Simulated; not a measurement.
Consider HgTe in the zinc blende structure (space group F-43m, No. 216; a = 6.510 Å). Axes: x, y, z lie along the cube axes.

Level of theory: PBEsol (plane waves to 420 eV, PAW, scalar-relativistic without spin-orbit coupling), earlier PAW set.

For the base:

- Volume per atom = 34.49 Å³
- Pressure = 0.0 GPa

Modification: tensile biaxial strain of 0.53 % in the plane normal to [001], as in epitaxy on a mismatched substrate; the out-of-plane cell vector and the atoms relax.

How does this affect the valley order?

The valley order (the lowest conduction-band minima on the path, energy above the VBM, named in the base's zone) comes out as Γ 0.04 eV; L along [1-1-1] 0.65 eV. The unstrained base has no gap at this level: its highest filled and lowest empty levels touch at Γ, and the strain splits them.

How does this affect the volume per atom?

The volume per atom increases by 0.107 Å³ (34.49 Å³ → 34.59 Å³).

How does this affect the pressure?

The pressure (mean of the normal stresses, compression positive) falls slightly, from 0.0 GPa to -0.1 GPa: the stretched plane is under tension, while the out-of-plane stress is relaxed.

What does the calculation give for the energy relative to the base after the change?

The energy is nearly the same.

With Hg and Te present, leaving out spin-orbit coupling can change the band edges. Whether these cells are dynamically stable was not tested. The final runs are not spin-polarised.

The program is a first-principles code.
